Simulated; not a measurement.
Here is the system:

End structure of a constructed model of the (111) surface of fcc Ni, ferromagnetic, a pseudomorphic layer of Mn in the other hollow (bottom of the slab: a bare face, its two planes held):

```
CELL_PARAMETERS angstrom
      2.48857     0.00000     0.00000
     -1.24429     2.15517     0.00000
      0.00000     0.00000    29.00000
ATOMIC_POSITIONS crystal
  Ni 0.33333 0.66667 0.28441
  Ni 0.66667 0.33333 0.35447
  Ni 0.00000 0.00000 0.42445
  Ni 0.33333 0.66667 0.49453
  Ni 0.66667 0.33333 0.56459
  Ni 0.00000 0.00000 0.63572
  Mn 0.66667 0.33333 0.70480
```

Set-up: 7 atoms, 12.5 Å thick at the start; mesh 17x17x1; 0.1 eV smearing; dipole correction on; 2 atoms held, the rest relaxed; start symmetry kept, larger cells not searched; spin-polarised, ending with about 5.3 μB a cell; orders that need a larger cell were not tried, no spin-orbit, no U. In PBE it is, or lies within 0.01 eV a 1x1 cell of, the lowest of the 2 structures of its composition computed so far; larger cells were not tried.

Q: Predict the work function of the top face from the program with PBE.

A: 5.07 eV
